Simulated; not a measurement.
## Hypothetical P6_3/mmc SnSe2, pressure series

Base system: SnSe2 in the 2H-MoS2 type structure (space group P6_3/mmc, No. 194; a hypothetical phase, not in the database extracts checked; SnSe2 sheets stacked along the Cartesian z axis, but relaxed so close together that no normal van der Waals gap is left, so the stiffness is not that of a van der Waals layered crystal).

```
SnSe2
1.0
    3.76941     0.00000     0.00000
   -1.88470     3.26440     0.00000
    0.00000     0.00000    11.29064
Sn Se
2 4
Cartesian
  0.00000   2.17627   2.82266
  1.88470   1.08813   8.46798
  0.00000   2.17627   6.73923
  1.88470   1.08813   1.09391
  1.88470   1.08813   4.55141
  0.00000   2.17627  10.19674
```

Cell and atoms are relaxed at each pressure.

Calculations: PBEsol-D3(BJ) (PAW; 420 eV plane waves; no spin-orbit coupling), earlier PAW set.

```tsv
P (GPa)	V (Å³/atom)
0.30	23.049
0.70	22.912
1.50	22.651
3.00	22.203
5.00	21.673
7.50	21.094
10.00	20.585
```

Q: Fit a third-order Birch–Murnaghan equation of state.

A: Least squares on P(V) = (3B₀/2)[(V₀/V)^(7/3) − (V₀/V)^(5/3)]·[1 + (3/4)(B₀′ − 4)((V₀/V)^(2/3) − 1)] gives V₀ = 23.15 Å³/atom, B₀ = 65 GPa and B₀′ = 4.5.

Load acts through the strain it causes; cell and atoms are relaxed under it. Stability against distortions was not tested. Competing high-pressure phases were not computed. All final runs are without spin polarisation.
